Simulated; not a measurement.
A 108-atom cell of Sn on the W site in monolayer 1H WS2, charge 0, off equilibrium (a step of a relaxation). These are PBE, PAW (plane waves to 420 eV) values and carry that method's errors. Γ-point k-points, no spin polarisation. The relaxation began from host sites, with small random moves.

```
108
Lattice="19.124 0.000 0.000 -9.562 16.562 0.000 0.000 0.000 20.000" Properties=species:S:1:pos:R:3 pbc="T T T"
Sn    -0.018     1.798     9.954
S      1.735     0.836    11.576
S      1.743     0.837     8.399
W     -1.641     4.707    10.009
S     -0.010     3.836    11.578
S     -0.012     3.825     8.421
W     -3.189     7.358     9.999
S     -1.593     6.491    11.592
S     -1.589     6.476     8.414
W     -4.777    10.124    10.000
S     -3.185     9.200    11.569
S     -3.186     9.198     8.427
W     -6.375    12.874     9.997
S     -4.781    11.964    11.569
S     -4.779    11.961     8.426
W     -7.899    15.548     9.993
S     -6.341    14.697    11.581
S     -6.335    14.696     8.403
W      3.297     1.821    10.011
S      4.832     0.892    11.593
S      4.819     0.901     8.417
W      1.632     4.698    10.008
S      3.187     3.680    11.571
S      3.189     3.681     8.445
W      0.002     7.377     9.999
S      1.598     6.486    11.588
S      1.593     6.475     8.413
W     -1.593    10.121     9.998
S      0.001     9.209    11.574
S      0.002     9.209     8.422
W     -3.184    12.880     9.998
S     -1.592    11.961    11.570
S     -1.591    11.962     8.427
W     -4.767    15.631     9.996
S     -3.179    14.717    11.573
S     -3.179    14.718     8.423
W      6.381     1.842    10.000
S      7.973     0.918    11.572
S      7.974     0.919     8.431
W      4.784     4.597    10.002
S      6.380     3.680    11.575
S      6.379     3.679     8.429
W      3.191     7.361     9.998
S      4.781     6.442    11.571
S      4.781     6.439     8.428
W      1.594    10.121     9.999
S      3.188     9.201    11.571
S      3.186     9.202     8.427
W      0.002    12.885    10.000
S      1.591    11.959    11.573
S      1.591    11.961     8.427
W     -1.591    15.639    10.000
S      0.001    14.720    11.575
S      0.000    14.721     8.427
W      9.566     1.843    10.002
S     11.155     0.917    11.574
S     11.156     0.917     8.431
W      7.970     4.601    10.002
S      9.561     3.683    11.575
S      9.562     3.680     8.429
W      6.375     7.359     9.999
S      7.969     6.443    11.571
S      7.971     6.439     8.429
W      4.783    10.119     9.998
S      6.375     9.199    11.570
S      6.375     9.197     8.425
W      3.181    12.879     9.999
S      4.777    11.959    11.569
S      4.776    11.959     8.425
W      1.593    15.636    10.002
S      3.184    14.716    11.575
S      3.183    14.718     8.428
W     12.744     1.841    10.005
S     14.315     0.902    11.586
S     14.305     0.902     8.414
W     11.155     4.597    10.001
S     12.749     3.683    11.574
S     12.750     3.681     8.431
W      9.565     7.363    10.000
S     11.158     6.442    11.569
S     11.159     6.441     8.429
W      7.967    10.119     9.998
S      9.562     9.203    11.571
S      9.564     9.202     8.428
W      6.371    12.869     9.995
S      7.968    11.957    11.569
S      7.970    11.954     8.423
W      4.777    15.635    10.001
S      6.348    14.694    11.582
S      6.343    14.692     8.410
W     15.840     1.825     9.994
S     17.405     0.845    11.588
S     17.368     0.828     8.381
W     14.347     4.604    10.004
S     15.938     3.671    11.566
S     15.932     3.678     8.439
W     12.754     7.365    10.001
S     14.347     6.443    11.576
S     14.344     6.440     8.428
W     11.158    10.122    10.001
S     12.754     9.204    11.573
S     12.752     9.205     8.429
W      9.568    12.875     9.996
S     11.159    11.963    11.573
S     11.160    11.957     8.423
W      7.919    15.559     9.995
S      9.562    14.714    11.558
S      9.561    14.717     8.429
```

Q: Which atoms (counted from 1) feel the largest forces, and how much energy is released by the end of this relaxation?

A: 
| atom | Fx | Fy | Fz | size (eV/Å) |
|---|---|---|---|---|
| W4 | 0.18 | -0.55 | -0.08 | 0.58 |
| W16 | -0.39 | 0.38 | -0.02 | 0.54 |
| W22 | -0.19 | -0.40 | -0.05 | 0.44 |
| W19 | -0.31 | 0.07 | -0.14 | 0.35 |
| W7 | 0.11 | 0.32 | 0.00 | 0.34 |
Relaxation lowers the energy by 0.087 eV.
